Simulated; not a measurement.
Data:

```yaml
crystal:
  lattice:
    - [3.72700, 0.00000, 0.00000]
    - [0.00000, 3.72700, 0.00000]
    - [0.00000, 0.00000, 3.72700]
  atoms:
    - { symbol: Pb, position: [0.00000, 0.00000, 0.00000] }
    - { symbol: Ti, position: [0.50000, 0.50000, 0.50000] }
    - { symbol: O, position: [0.00000, 0.50000, 0.50000] }
    - { symbol: O, position: [0.50000, 0.50000, 0.00000] }
    - { symbol: O, position: [0.50000, 0.00000, 0.50000] }
```

No spin polarisation.

Level of theory: r2SCAN (plane waves to 500 eV, PAW, without spin-orbit coupling), earlier PAW set. Settings: 8×8×8 k-points, 0.05 eV Fermi–Dirac smearing.

### Question
Predict the band gap.

### Answer
1.58 eV.

### Question
Estimate the hole mass.

### Answer
0.19 mₑ along k, 0.70 mₑ across (at X).

### Question
What is the computed width of the top valence band?

### Answer
1.94 eV.

With Pb present, leaving out spin-orbit coupling can change the band edges. Load acts through the strain it causes; cell and atoms are relaxed under it. Masses are band curvatures over ±0.01 Å⁻¹ around the edge. Along k means along the line from Γ to the band edge. Whether these cells are dynamically stable was not tested. Competing high-pressure phases were not computed. The final runs are not spin-polarised. The cell was made from PbTiO$_{3}$ in the cubic perovskite structure (space group Pm-3m, No. 221) by this change: pressure 45 GPa. Many cubic perovskites are stable only at high temperature; tilts and polar distortions were not tested. This is not the structure that PbTiO3 has at room temperature and ambient pressure.

The program is a first-principles code.
